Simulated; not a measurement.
Functionals compared on Cl on the 1x1 (111) surface of fluorite-type NiSi2 (cut with top plane Si), one in a 2x2 cell, started at the site 'top Si', in the program (plane waves, PAW). The structure was relaxed with PBE; the other rows are single points on it, each with its references at the same level. Cutoff 420 eV (500 eV for r2SCAN).

Host crystal: fluorite-type NiSi2, a metal or without a clear band gap (PBE).

Model: 37-atom slab, 7.6 Å thick at the start under the adsorbate (thin: gaps and levels are the slab's own), 4x4x1 mesh, Fermi-Dirac 0.1 eV, dipole correction, 16 atoms held, the rest relaxed; held to the start's symmetry, so lower structures may exist; no spin (magnetic order not tried), no spin-orbit, no U, no dispersion correction. At the end it is bonded to Si. In PBE it is, or lies within 0.03 eV of, the lowest of the starts that converged. These notes are the PBE run's. Adsorption energies are against ½ Cl2(g). A negative adsorption energy means that the adsorbate is more stable on the surface than in its reference.

| functional | adsorption energy (eV) | work function of the top face (eV) | change of the work function (eV) | rough cost of the single point |
|---|---|---|---|---|
| PBE | -2.02 | 5.02 | 0.46 | – |
| RPBE | -1.93 | 4.95 | 0.46 | very roughly 2.0 core-minutes |
| r2SCAN | ? | ? | ? | very roughly 5 core-minutes |

Problem. Fill in the missing entries.

Solution. 
- r2SCAN, adsorption energy (eV): -2.27
- r2SCAN, work function of the top face (eV): 5.11
- r2SCAN, change of the work function (eV): 0.46

The program is a code for electronic structure.
